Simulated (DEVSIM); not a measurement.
Device: abrupt CdTe p-n junction, at 300 K.

```csv
layer (left to right),material,thickness (μm),Nd (cm⁻³),Na (cm⁻³),τn (s),τp (s)
1,CdTe,0.150,-,3.2e17,7.9e-10,7.9e-10
2,CdTe,3.00,1.4e15,-,7.9e-10,7.9e-10
```

Left contact: ohmic. Right contact: ohmic. Voltage is applied to the left contact. Recombination: SRH at mid-gap, radiative, Auger. Mobility is constant in doping.

This is a model device: material constants are rounded textbook-type values typed into the input, and sizes, dopings and lifetimes were drawn at random. Values at 300 K.

```tsv
parameter	CdTe
gap (eV)	1.5
affinity (eV)	4.28
permittivity	10.2
Nc (cm⁻³)	8e17
Nv (cm⁻³)	1.8e19
μn (cm²/Vs)	1000
μp (cm²/Vs)	80
B (cm³/s)	1e-10
Cn (cm⁶/s)	1e-30
Cp (cm⁶/s)	1e-30
```

Model (solved in DEVSIM): 1D drift-diffusion, Boltzmann statistics, complete ionisation; no tunnelling, impact ionisation, image-force lowering or self-heating.

Q: Tabulate band edges, carrier densities and field at 1.1 V on the left contact.

A: Energies count from the Fermi level of the right contact; mesh points crowd at the junctions.

| x (μm) | Ec (eV) | Ev (eV) | n (cm⁻³) | p (cm⁻³) | field (V/cm) |
|---|---|---|---|---|---|
| 0.000 | 0.296 | -1.204 | < 1e2 | 3.2e17 | ≈ 0 |
| 0.01540 | 0.296 | -1.204 | 5.9e11 | 3.2e17 | ≈ 0 |
| 0.03541 | 0.296 | -1.204 | 1.4e12 | 3.2e17 | ≈ 0 |
| 0.06597 | 0.296 | -1.204 | 2.5e12 | 3.2e17 | ≈ 0 |
| 0.1083 | 0.296 | -1.204 | 4.2e12 | 3.2e17 | -95 |
| 0.1300 | 0.294 | -1.206 | 5.3e12 | 3.0e17 | -2400 |
| 0.1468 | 0.278 | -1.222 | 1.1e13 | 1.6e17 | -23000 |
| 0.1667 | 0.232 | -1.268 | 6.8e13 | 2.7e16 | -16000 |
| 0.1922 | 0.202 | -1.298 | 2.2e14 | 8.3e15 | -8800 |
| 0.2379 | 0.174 | -1.326 | 6.5e14 | 2.7e15 | -4200 |
| 0.3073 | 0.155 | -1.345 | 1.3e15 | 1.2e15 | -1500 |
| 0.4853 | 0.146 | -1.353 | 1.9e15 | 6.0e14 | ≈ 0 |
| 0.7318 | 0.149 | -1.351 | 1.8e15 | 3.5e14 | 120 |
| 1.147 | 0.153 | -1.347 | 1.6e15 | 1.5e14 | 89 |
| 1.976 | 0.159 | -1.341 | 1.4e15 | 2.2e13 | 51 |
| 2.464 | 0.161 | -1.339 | 1.4e15 | 6.6e12 | 46 |
| 2.753 | 0.162 | -1.338 | 1.4e15 | 3.0e12 | 45 |
| 2.914 | 0.163 | -1.337 | 1.4e15 | 1.6e12 | 44 |
| 3.043 | 0.164 | -1.336 | 1.4e15 | 7.1e11 | 44 |
| 3.096 | 0.164 | -1.336 | 1.4e15 | 3.5e11 | 44 |
| 3.126 | 0.164 | -1.336 | 1.4e15 | 1.6e11 | 44 |
| 3.150 | 0.164 | -1.336 | 1.4e15 | < 1e2 | 44 |
